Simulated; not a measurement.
Step 2 of the relaxation of O on the As site in TaAs (I4_1md), charge 0: positions (Å) and forces (eV/Å). Method: PBE, PAW (plane waves to 420 eV). 4×4×3 shifted k-points, no spin polarisation. The relaxation began from host sites. No random moves were made, so the site's symmetry is held.

```
72
Lattice="10.3889 0.0000 0.0000 0.0000 10.3889 0.0000 0.0000 0.0000 11.7340" Properties=species:S:1:pos:R:3:forces:R:3 pbc="T T T"
Ta     0.0000     0.0000     5.8749    0.0000    0.0000   -0.1453
Ta     0.0000     1.7242     8.8140    0.0000    0.0455   -0.0083
Ta     1.6346     0.0000     2.7642    0.1623    0.0000    0.8212
Ta     1.5886     1.6406     0.0917    0.5712    0.2176   -0.4291
O      0.0000     0.0000     0.9598    0.0000    0.0000    0.0520
As     0.0000     1.7056     3.8577    0.0000    0.1854    0.1945
As     1.7077     0.0000     9.8056    0.1064    0.0000   -0.3171
As     1.7298     1.7311     6.8386   -0.0175   -0.0042   -0.0137
Ta     0.0000     3.4518     5.8551    0.0000   -0.0150    0.0221
Ta     0.0000     5.1944     8.8403    0.0000    0.0000   -0.0439
Ta     1.7311     3.4602     2.9348    0.0376    0.0458   -0.0135
Ta     1.7236     5.1944     0.0123    0.0113    0.0000   -0.0288
As     0.0000     3.4577     0.9872    0.0000    0.4722    0.2977
As     0.0000     5.1944     3.8960    0.0000    0.0000    0.0839
As     1.7284     3.4237     9.8258   -0.0380    0.1070   -0.1402
As     1.7245     5.1944     6.8371   -0.0126    0.0000    0.0671
Ta     0.0000     6.9370     5.8551    0.0000    0.0150    0.0221
Ta     0.0000     8.6647     8.8140    0.0000   -0.0455   -0.0083
Ta     1.7311     6.9287     2.9348    0.0376   -0.0458   -0.0135
Ta     1.5886     8.7483     0.0917    0.5712   -0.2176   -0.4291
As     0.0000     6.9312     0.9872    0.0000   -0.4722    0.2977
As     0.0000     8.6833     3.8577    0.0000   -0.1854    0.1945
As     1.7284     6.9652     9.8258   -0.0380   -0.1070   -0.1402
As     1.7298     8.6577     6.8386   -0.0175    0.0042   -0.0137
Ta     3.4549     0.0000     5.8633    0.0750    0.0000    0.0165
Ta     3.4569     1.7279     8.8184   -0.0245   -0.0066   -0.0375
Ta     5.1944     0.0000     2.9060    0.0000    0.0000   -0.0292
Ta     5.1944     1.7207    -0.0117    0.0000   -0.0225    0.0919
As     3.4355     0.0000     0.9409    0.5277    0.0000   -0.0867
As     3.4191     1.6952     3.8684    0.0984    0.0546    0.0366
As     5.1944     0.0000     9.7601    0.0000    0.0000    0.0179
As     5.1944     1.7255     6.8416    0.0000    0.0246   -0.1178
Ta     3.4629     3.4547     5.8570   -0.0106   -0.0083   -0.0143
Ta     3.4423     5.1944     8.8228    0.0115    0.0000    0.0409
Ta     5.1944     3.4285     2.9093    0.0000    0.0860    0.0408
Ta     5.1944     5.1944     0.0241    0.0000    0.0000   -0.1124
As     3.4263     3.4193     0.9389    0.1252    0.0623    0.1531
As     3.4785     5.1944     3.8850    0.0548    0.0000   -0.0430
As     5.1944     3.4700     9.7723    0.0000   -0.0874    0.0065
As     5.1944     5.1944     6.8426    0.0000    0.0000    0.0154
Ta     3.4629     6.9341     5.8570   -0.0106    0.0083   -0.0143
Ta     3.4569     8.6609     8.8184   -0.0245    0.0066   -0.0375
Ta     5.1944     6.9604     2.9093    0.0000   -0.0860    0.0408
Ta     5.1944     8.6681    -0.0117    0.0000    0.0225    0.0919
As     3.4263     6.9696     0.9389    0.1252   -0.0623    0.1531
As     3.4191     8.6937     3.8684    0.0984   -0.0546    0.0366
As     5.1944     6.9189     9.7723    0.0000    0.0874    0.0065
As     5.1944     8.6633     6.8416    0.0000   -0.0246   -0.1178
Ta     6.9339     0.0000     5.8633   -0.0750    0.0000    0.0165
Ta     6.9319     1.7279     8.8184    0.0245   -0.0066   -0.0375
Ta     8.7543     0.0000     2.7642   -0.1623    0.0000    0.8212
Ta     8.8003     1.6406     0.0917   -0.5712    0.2176   -0.4291
As     6.9533     0.0000     0.9409   -0.5277    0.0000   -0.0867
As     6.9698     1.6952     3.8684   -0.0984    0.0546    0.0366
As     8.6812     0.0000     9.8056   -0.1064    0.0000   -0.3171
As     8.6591     1.7311     6.8386    0.0175   -0.0042   -0.0137
Ta     6.9259     3.4547     5.8570    0.0106   -0.0083   -0.0143
Ta     6.9466     5.1944     8.8228   -0.0115    0.0000    0.0409
Ta     8.6578     3.4602     2.9348   -0.0376    0.0458   -0.0135
Ta     8.6653     5.1944     0.0123   -0.0113    0.0000   -0.0288
As     6.9626     3.4193     0.9389   -0.1252    0.0623    0.1531
As     6.9104     5.1944     3.8850   -0.0548    0.0000   -0.0430
As     8.6604     3.4237     9.8258    0.0380    0.1070   -0.1402
As     8.6644     5.1944     6.8371    0.0126    0.0000    0.0671
Ta     6.9259     6.9341     5.8570    0.0106    0.0083   -0.0143
Ta     6.9319     8.6609     8.8184    0.0245    0.0066   -0.0375
Ta     8.6578     6.9287     2.9348   -0.0376   -0.0458   -0.0135
Ta     8.8003     8.7483     0.0917   -0.5712   -0.2176   -0.4291
As     6.9626     6.9696     0.9389   -0.1252   -0.0623    0.1531
As     6.9698     8.6937     3.8684   -0.0984   -0.0546    0.0366
As     8.6604     6.9652     9.8258    0.0380   -0.1070   -0.1402
As     8.6591     8.6577     6.8386    0.0175    0.0042   -0.0137
```

The cell's energy here lies 0.25 eV above the relaxed end, reached after 5 steps.
